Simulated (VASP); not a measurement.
# LiCl: stress against strain

LiCl (rock salt, Fm-3m, 16.975 Å³/atom and stress up to 0.09 GPa in the relaxed cell, cube axes along x, y and z) under an equal strain ε along x and y, with z held. PBE in VASP (plane waves, PAW), 600 eV, 10×10×10 Γ-centred mesh, Gaussian smearing 0.05 eV; ions are relaxed, or left where forces stay under 0.02 eV/Å, within the symmetry of each cell. Stress is positive for a compressed cell.

Here s stands for strain and y for stress xx.

```csv
strain (%),stress xx (GPa)
-3.00,?
-1.50,1.34
-1.00,0.90
-0.50,0.48
0.00,0.09
0.50,-0.27
1.00,-0.61
1.50,-0.93
```

Task: Using a straight line, estimate the missing y at s = -3.00 from the other rows, showing the fit.

Result: Means: s 0, y 0.143. About the means, the sum of products is -5.2900 and the sum of squares of s is 7.0000; the slope is their ratio. Least squares gives y = 0.143 - 0.7557·s. Residuals (row less fit): 0.063, 0.001, -0.041, -0.053, -0.035, 0.003, 0.061; standard error 0.052 (degrees of freedom: 5). The slope gives the elastic constants C11 + C12 = 76 ± 2 GPa (± standard error of the fit, which holds the terms cut off). At the withheld row, y = 0.143 - 0.7557 × (-3.0) = 2.410 GPa. The calculation gives 2.86 GPa, 0.450 GPa above the prediction (11.9 % of the range of y in the table). The row lies outside the fitted rows, so this is an extrapolation. From the scatter of the fitted rows alone, a prediction at this place has a standard error of 0.081 GPa, so the miss is 5.6 times that.

A polynomial of degree 2 through the 12 other runs of the series gives 2.83 there, so most of the miss is curvature that the fit leaves out. Rows are the converged runs of the series near zero and its far end, less any whose ions stayed unrelaxed beside relaxed ones; series whose fitted rows scatter by over a few per cent of the range, as at a crossing or softening among them, aren't shown in this form. Most that stay on the fit to the last digits aren't either.
